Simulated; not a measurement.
Subject: the formation energy of Mo2GeN (P6₃/mmc) from the elements. Reaction: Ge (diamond) + 2 Mo (bcc) + 1/2 N2 (gas) → Mo2GeN (P6₃/mmc). A negative value means that the right-hand side lies lower. The value is per atom of the solid.

Mo2GeN (P6₃/mmc), 8 atoms in the cell; this is a structure built by hand that this text hasn't matched to a measured one; spin state with PBE: run without spin, k-point mesh 18×18×4 on the run's own vectors.
```yaml
crystal:
  lattice:
    - [3.21231, 0.00000, 0.00000]
    - [-1.60615, 2.78194, 0.00000]
    - [0.00000, 0.00000, 12.11305]
  atoms:
    - { symbol: Ge, position: [0.33333, 0.66667, 0.75000] }
    - { symbol: Ge, position: [0.66667, 0.33333, 0.25000] }
    - { symbol: Mo, position: [0.33333, 0.66667, 0.08423] }
    - { symbol: Mo, position: [0.66667, 0.33333, 0.58423] }
    - { symbol: Mo, position: [0.66667, 0.33333, 0.91577] }
    - { symbol: Mo, position: [0.33333, 0.66667, 0.41577] }
    - { symbol: N, position: [0.00000, 0.00000, 0.00000] }
    - { symbol: N, position: [0.00000, 0.00000, 0.50000] }
```

Ge (diamond, Fd-3m), 2 atoms in the cell, k-point mesh 10×10×10 on the run's own vectors. Conventional cell: a = b = c = 5.760 Å, α = β = γ = 90.00°.

Mo (bcc, Im-3m), 1 atom in the cell; spin state with PBE: run without spin, k-point mesh 26×26×26 on the run's own vectors. Conventional cell: a = 3.161 Å, b = 3.161 Å, c = 3.161 Å, α = 90.00°, β = 90.00°, γ = 90.00°.

An isolated N2 molecule (singlet) in a box of 11 × 11 × 13 Å.

All numbers come from an electronic-structure code, plane waves with PAW, the program's default PAW set, cutoff 420 eV, 500 eV for r2SCAN. The structures are at rest with PBE; other levels are single points on them. Neutral cells; Fermi-Dirac smearing of at most 0.10 eV in the solids, energies taken to zero width. The lattices are those relaxed with PBE, so at other levels the solids can be strained, which adds to the spread. A dispersion term (D3(BJ), or D4 for r2SCAN) was computed beside these levels and is taken off wherever the name lacks it. Static lattices, no vibrational contributions. The structures are the rest points that the relaxations reached, not proven lowest. No Hubbard U is applied.

Levels: PBE, PBE+D3(BJ), LDA, PBEsol, RPBE, r2SCAN.

Q: Do the levels agree on the sign?

A: downhill: PBE (-0.08), PBE+D3(BJ) (-0.14), LDA (-0.31), PBEsol (-0.21), r2SCAN (-0.08); too close to call: RPBE (0.02) (values in eV/atom; within 0.02 eV/atom of zero counts as too close to call). The levels shown span 0.33 eV/atom, from LDA (-0.31) to RPBE (0.02).
